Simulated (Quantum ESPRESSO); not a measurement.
Checking a run of Quantum ESPRESSO on Ga₂MgO₄ (Fd-3m, 14 atoms in the cell). The aim is a self-consistent single point with DFT, PBE, plane waves, GBRV 1.5 ultrasoft (PBE) pseudopotentials.

Input as run:

```fortran
&control
 calculation = 'scf'
 prefix = 'scf'
 outdir = './work'
 pseudo_dir = './'
 tprnfor = .true.
 tstress = .true.
/
&system
 ibrav = 0
 celldm(1) = 10.9556055261
 nat = 14
 ntyp = 3
 ecutwfc = 50
 ecutrho = 250
 occupations = 'smearing'
 smearing = 'marzari-vanderbilt'
 degauss = 0.0147
/
&electrons
 conv_thr = 1.0d-3
/
ATOMIC_SPECIES
Ga    69.7230  ga_pbe_v1.4.uspp.F.UPF
Mg    24.3050  mg_pbe_v1.4.uspp.F.UPF
O     15.9990  o_pbe_v1.2.uspp.F.UPF
CELL_PARAMETERS alat
   0.0000000000     0.7071067812     0.7071067812
   0.7071067812     0.0000000000     0.7071067812
   0.7071067812     0.7071067812     0.0000000000
ATOMIC_POSITIONS bohr
Ga    1.9366957399    1.9366957399    1.9366957399
Ga    1.9366957399    5.8100872196    5.8100872196
Ga    5.8100872196    1.9366957399    5.8100872196
Ga    5.8100872196    5.8100872196    1.9366957399
Mg   11.6201744393   11.6201744393   11.6201744393
Mg    7.7467829595    7.7467829595    7.7467829595
O     5.6179670023    5.6179670023    5.6179670023
O     5.6179670023    9.8755989168    9.8755989168
O     9.8755989168    5.6179670023    9.8755989168
O     9.8755989168    9.8755989168    5.6179670023
O    13.7489903966   13.7489903966   13.7489903966
O    13.7489903966    9.4913584820    9.4913584820
O     9.4913584820   13.7489903966    9.4913584820
O     9.4913584820    9.4913584820   13.7489903966
K_POINTS automatic
3 3 3  1 1 1
```

Log, with long lists cut:

```
     Message from routine setup:
     using ibrav=0 with symmetry is DISCOURAGED, use correct ibrav instead
     G-vector sticks info
     --------------------
     sticks:   dense  smooth     PW     G-vecs:    dense   smooth      PW
   [... lines left out ...]
        11        O      tau(  11) = (   1.2549731   1.2549731   1.2549731  )
        12        O      tau(  12) = (   1.2549731   0.8663472   0.8663472  )
        13        O      tau(  13) = (   0.8663472   1.2549731   0.8663472  )
        14        O      tau(  14) = (   0.8663472   0.8663472   1.2549731  )

     number of k points=     6  Marzari-Vanderbilt smearing, width (Ry)=  0.0147
                       cart. coord. in units 2pi/alat
        k(    1) = (   0.1178511   0.1178511   0.1178511), wk =   0.1481481
        k(    2) = (  -0.3535534  -0.3535534   0.5892557), wk =   0.4444444
        k(    3) = (  -0.1178511  -0.1178511   0.3535534), wk =   0.4444444
        k(    4) = (  -0.8249579   0.1178511   0.1178511), wk =   0.4444444
        k(    5) = (  -0.5892557   0.3535534  -0.1178511), wk =   0.4444444
        k(    6) = (  -0.3535534  -0.3535534  -0.3535534), wk =   0.0740741

     Dense  grid:    62079 G-vectors     FFT dimensions: (  60,  60,  60)

     Smooth grid:    44399 G-vectors     FFT dimensions: (  60,  60,  60)

     Initial potential from superposition of free atoms

     starting charge     139.3995, renormalised to     144.0000
     Self-consistent Calculation

     iteration #  1     ecut=    50.00 Ry     beta= 0.70

     total energy              =   -2165.77661348 Ry
     estimated scf accuracy    <      10.45010651 Ry

     iteration #  2     ecut=    50.00 Ry     beta= 0.70

     total energy              =   -2169.67337730 Ry
     estimated scf accuracy    <       9.34837157 Ry

     iteration #  3     ecut=    50.00 Ry     beta= 0.70

     total energy              =   -2171.32948701 Ry
     estimated scf accuracy    <       0.18621034 Ry

     iteration #  4     ecut=    50.00 Ry     beta= 0.70

     total energy              =   -2171.35577874 Ry
     estimated scf accuracy    <       0.01183774 Ry

     iteration #  5     ecut=    50.00 Ry     beta= 0.70
     c_bands:  1 eigenvalues not converged
     End of self-consistent calculation

     the Fermi energy is    10.4753 ev

!    total energy              =   -2171.35810638 Ry
     estimated scf accuracy    <       0.00099648 Ry
     smearing contrib. (-TS)   =       0.00000000 Ry
     internal energy E=F+TS    =   -2171.35810638 Ry

     convergence has been achieved in   5 iterations

     Forces acting on atoms (cartesian axes, Ry/au):

     atom    1 type  1   force =     0.00000000    0.00000000   -0.00000000
     atom    2 type  1   force =     0.00000000    0.00000000   -0.00000000
     atom    3 type  1   force =    -0.00000000    0.00000000   -0.00000000
     atom    4 type  1   force =    -0.00000000   -0.00000000    0.00000000
   [... lines left out ...]
     Total force =     0.147802     Total SCF correction =     0.111577
   [... lines left out ...]

          total   stress  (Ry/bohr**3)                   (kbar)     P=       26.84
   0.00018248  -0.00000000   0.00000000           26.84       -0.00        0.00
  -0.00000000   0.00018248  -0.00000000           -0.00       26.84       -0.00
   0.00000000  -0.00000000   0.00018248            0.00       -0.00       26.84

   JOB DONE.
```

Is anything amiss in this input, and did it matter?

The run is not sound. The fault is a convergence threshold that is too loose. A loop that stops early leaves an energy error of second order in the density error, but errors of first order in forces and stress. To fix it, tighten the threshold. The run converged in 5 iterations without an error; against the sound input the free energy hardly moves (within 1 meV/atom), the pressure goes from 20.57 to 2.68 GPa, the largest force goes from 1.205 to 1.344 eV/Å and the gap on the mesh moves little (4.494 to 4.495 eV). The full log also holds: “SCF correction compared to forces is large: reduce conv_thr to get better values”.

The sound input it was made from differs as follows (other fixes are possible):
```diff
- conv_thr = 1.0d-3
+ conv_thr = 1.0e-11
```

With that input, the run converged in 12 iterations: free energy E − TS -29542.8389 eV; top of the valence band (on the code's own zero) 9.08 eV; gap on the k-point mesh 4.49 eV; pressure 20.57 GPa; largest force (vector length) 1.205 eV/Å (DFT, PBE, plane waves, GBRV 1.5 ultrasoft (PBE) pseudopotentials).

On the sound input: the starting cell was generated: these elements placed on a structure prototype, without a prior relaxation; it need not be a known phase or ordering of this composition. With a pressure of about 21 GPa the cell is away from its equilibrium volume at this level. Forces in this geometry exceed 1 eV/Å. The shifted mesh does not hold Γ, so a gap read on it misses any band edge there.
